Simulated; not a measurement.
The structure below was relaxed with PBEsol (plane waves to 420 eV, PAW, no SOC).

```xyz
1
Lattice="-1.1485 1.1485 1.1485 1.1485 -1.1485 1.1485 1.1485 1.1485 -1.1485" Properties=species:S:1:pos:R:3 pbc="T T T"
B      0.0000     0.0000     0.0000
```

**Question.** Find the space group and the Wyckoff positions.

**Answer.** Space group Im-3m (No. 229); a = 2.297 Å, b = 2.297 Å, c = 2.297 Å, α = 90.00°, β = 90.00°, γ = 90.00°

```tsv
atom	site	symmetry	x	y	z
B	2a	m-3m	0.0000	0.0000	0.0000
```

**Question.** Describe the coordination.

**Answer.** The crystal has 2 atoms in its conventional cell. Lattice parameters: a = b = c = 2.297 Å, α = β = γ = 90.00°. B is coordinated by 8 B at 1.989 Å (cubic). (Neighbours: up to the widest gap in distance over summed covalent radii, below 1.35, at either atom.)

No phonon test of stability was made. The cell was made from W by this change: W → B; the result is a hypothetical phase, not in the database extracts checked.

The program is an electronic-structure code.
